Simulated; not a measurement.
# Effect of uniaxial strain ε_yy = +5.87 % on TiAl

The reference is TiAl (space group P4/mmm, No. 123; a = 2.824 Å, c = 4.071 Å). Axes: x, y, z lie along a, b, c of the conventional cell.

One thing is altered: uniaxial strain ε_yy = +5.87 %, all other strain components held at zero, atoms relaxed at fixed cell.

The values are results of Kohn–Sham DFT with the PBE functional, run with PAW and 420 eV plane waves, no spin-orbit coupling, not measurements. k-mesh 16×16×12 (Γ-centred); smearing 0.05 eV (Fermi–Dirac).

```json
[
 {"quantity": "volume per atom", "base": "16.24 Å³", "changed": "17.19 Å³", "shift": "+0.95 Å³"},
 {"quantity": "shortest interatomic distance", "base": "5.337 bohr", "changed": "5.337 bohr", "shift": "0.000 bohr"},
 {"quantity": "energy relative to the base (free energy F)", "base": "0 meV/atom", "changed": "+30 meV/atom", "shift": "+30 meV/atom"},
 {"quantity": "pressure (mean of the normal stresses, compression positive)", "base": "0.0 GPa", "changed": "-5.6 GPa", "shift": "-5.6 GPa"},
 {"quantity": "band gap", "base": "zero", "changed": "zero", "shift": "–"},
 {"quantity": "stress (xx, yy, zz, yz, xz, xy; compression positive) (rough)", "base": "–", "changed": "(-3.2, -9.4, -4.3, 0.0, 0.0, 0.0) GPa", "shift": "–"}
]
```

Without a gap, meshes like the base's 16×16×12 leave anisotropic stresses uncertain by several tenths of a GPa, and small strain energies with them. Stability against distortions was not tested. All final runs are without spin polarisation.
